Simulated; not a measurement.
Consider BeSe in the zinc blende structure (space group F-43m, No. 216; a = 5.129 Å). Axes: x, y, z lie along the cube axes.

Structures relaxed with Kohn–Sham DFT with the PBEsol functional, run with PAW and 420 eV plane waves, no spin-orbit coupling, earlier PAW set.

Base:

Simulated powder pattern, Cu Kα1, λ = 1.54056 Å (kinematic, ideal powder, no thermal factors, no anomalous dispersion; the 8 strongest lines at most, above 2 %, up to 2θ = 90°):

```
2θ (°)  I/Imax (%)    hkl
------  ----------  -----
30.16          100  (111)
34.96           42  (200)
50.28           40  (220)
59.75           41  (311)
62.70           10  (222)
73.85          6.4  (400)
81.79           17  (331)
84.39           13  (420)
```

Perturbation: uniaxial stress, 5 GPa tension along x, with the cell and atoms free to relax against it.

Question: Where do the lines fall after the change?

Answer: 
Simulated powder pattern, Cu Kα1, λ = 1.54056 Å (kinematic, ideal powder, no thermal factors, no anomalous dispersion; the 8 strongest lines at most, above 2 %, up to 2θ = 90°):

```json
[
 {"2θ (°)": "29.96", "d (Å)": "2.980", "I/Imax (%)": "100", "hkl": "(111)"},
 {"2θ (°)": "33.33", "d (Å)": "2.686", "I/Imax (%)": "16", "hkl": "(200)"},
 {"2θ (°)": "35.41", "d (Å)": "2.533", "I/Imax (%)": "27", "hkl": "(020)"},
 {"2θ (°)": "49.42", "d (Å)": "1.843", "I/Imax (%)": "28", "hkl": "(220)"},
 {"2θ (°)": "50.95", "d (Å)": "1.791", "I/Imax (%)": "13", "hkl": "(022)"},
 {"2θ (°)": "57.49", "d (Å)": "1.602", "I/Imax (%)": "15", "hkl": "(311)"},
 {"2θ (°)": "60.24", "d (Å)": "1.535", "I/Imax (%)": "27", "hkl": "(131)"},
 {"2θ (°)": "80.36", "d (Å)": "1.194", "I/Imax (%)": "12", "hkl": "(331)"}
]
```

The indices refer to the base's conventional cell; one index is shown for lines that coincide. The space group is now I-4m2 (No. 119).

Load acts through the strain it causes; cell and atoms are relaxed under it. Stability under load was not tested beyond the relaxation.
